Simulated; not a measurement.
Band offset of GaP/InP (001) on GaP by the potential line-up, from a (001) superlattice of 6 double layers of GaP and 6 of InP (both in the zinc blende type), in-plane lattice that of GaP strained by +1 %; the cell holds Ga6P12In6. Offsets are the edge of InP less that of GaP.

Methods: PBE (plane waves to 420 eV, PAW); r2SCAN (plane waves to 500 eV, PAW); HSE06 (plane waves to 420 eV, PAW); HSE06 with spin-orbit coupling (plane waves to 420 eV, PAW). Geometries and values that name no level are of the first. Values not marked SOC have no spin–orbit coupling; PBE gaps are too small against experiment. Its k-point mesh 6×6×1, Fermi–Dirac width 0.01 eV. HSE06 ran on meshes of its own (4×4×1, 5×5×4, 5×5×3, 4×4×3); its edges and gaps are taken over the mesh and over extra points off it, mostly where PBE has its edges.

```tsv
quantity (eV)	GaP	InP
valence edge over the bulk's mean potential (HSE06)	2.899	3.733
conduction edge over the same (HSE06)	5.107	4.970
```

In the superlattice the mean electrostatic potential energy in InP lies -0.505 eV against that in GaP (PBE).

**Question.** Work out the offsets and the type of alignment.

**Answer.** Valence: 3.733 − (2.899) + (-0.505) = +0.33 eV. Conduction: 4.970 − (5.107) + (-0.505) = -0.64 eV. The junction is type I (straddling).
